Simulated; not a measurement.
**Effect of non-magnetic on SrVO3**

The parent structure is SrVO3 in the cubic perovskite structure (space group Pm-3m, No. 221; a = 3.858 Å).

The change: the non-magnetic state is imposed and the cell is relaxed again. The parent was started with a moment on V but lost it, so both runs describe the same non-magnetic state, and the zero shifts below compare that state with itself, not with a magnetic one.

Level of theory: DFT with PBE, PAW potentials and a 420 eV plane-wave cutoff, scalar-relativistic without spin-orbit coupling. Γ-centred 12×12×12 mesh, Fermi–Dirac width 0.05 eV.

```json
[
 {"quantity": "volume per atom", "base": "11.48 Å³", "changed": "11.48 Å³", "shift": "0.00 Å³"},
 {"quantity": "lattice parameter a", "base": "385.8 pm", "changed": "385.8 pm", "shift": "0.0 pm"},
 {"quantity": "space group (of the atoms, moments ignored)", "base": "Pm-3m (No. 221)", "changed": "Pm-3m (No. 221)", "shift": "–"},
 {"quantity": "shortest interatomic distance", "base": "192.9 pm", "changed": "192.9 pm", "shift": "0.0 pm"},
 {"quantity": "energy relative to the base (σ→0)", "base": "0.00 eV/atom", "changed": "0.00 eV/atom", "shift": "0.00 eV/atom"},
 {"quantity": "band gap", "base": "zero", "changed": "zero", "shift": "–"}
]
```

Final structure:

```
CELL_PARAMETERS angstrom
      3.85763     0.00000     0.00000
      0.00000     3.85763     0.00000
      0.00000     0.00000     3.85763
ATOMIC_POSITIONS crystal
  Sr 0.00000 0.00000 0.00000
  V  0.50000 0.50000 0.50000
  O  0.00000 0.50000 0.50000
  O  0.50000 0.50000 0.00000
  O  0.50000 0.00000 0.50000
```

Cost of the whole job for the changed cell (relaxation, final SCF and bands): about 90 core-seconds (a rough figure).

Stability against distortions was not tested. Seeded moments were not kept for the base. No Hubbard U is applied, and correlation can decide whether such a compound is a metal. All final runs are without spin polarisation. An odd electron count without spin: SrVO3.
